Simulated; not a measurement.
CsCl-type CoAl: band gap by level of theory

No measured gap is used here.

| level (code) | value (eV) | cell (Å³/atom) |
|---|---|---|
| LDA | 0.00 | 11.71 |
| PBE | 0.00 | 11.71 |
| PBE-D4 | 0.00 | 11.24 |
| r²SCAN-D4 | 0.00 | 11.15 |
| Hartree–Fock | (withheld) | 11.51 |

Problem. Some entries are withheld; supply them.

Solution. 
- Hartree–Fock, value (eV): 3.05 (indirect), from a run without spin on a 10×10×10 mesh. CoAl is a metal, so this gap is a failure of Hartree–Fock and not a property of the compound.

Computed values are for a static lattice. A gap of zero means that the bands touch or overlap; how far they overlap is not shown. The crystal itself was run without spin with LDA, PBE, PBE-D4, r²SCAN-D4, Hartree–Fock; a magnetic state was not tried in these runs. Values are at the level's own equilibrium cell; LDA and PBE at a published cell. Cutoffs and k meshes differ between the levels. The program's density-functional and Hartree–Fock values are scalar-relativistic unless marked +SOC, with PAW data made under PBE.
